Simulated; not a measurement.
# A computed series for InAs: response to strain

Start from InAs in the zinc blende structure (space group F-43m, No. 216; a = 6.1096 Å). Axes: x, y, z lie along the cube axes.

Strains are applied to the cell and any free atomic positions relax.

Method: r2SCAN (PAW, no spin-orbit coupling).

Candidates:
(a) uniaxial strain ε_zz = +2.00 %
(b) uniaxial strain ε_zz = +1.00 %
(c) uniaxial strain ε_zz = +2.50 %

Notes on the quantities. energy relative to the base: free energy F.

Task: Order them by energy relative to the base, lowest first.

Result: (b) uniaxial strain ε_zz = +1.00 % (+0.7 meV/atom), (a) uniaxial strain ε_zz = +2.00 % (+2.9 meV/atom), (c) uniaxial strain ε_zz = +2.50 % (+4.5 meV/atom)

The mesh was chosen for an insulator and is coarse for the gapless case. No phonon test of stability was made. The final runs are not spin-polarised.
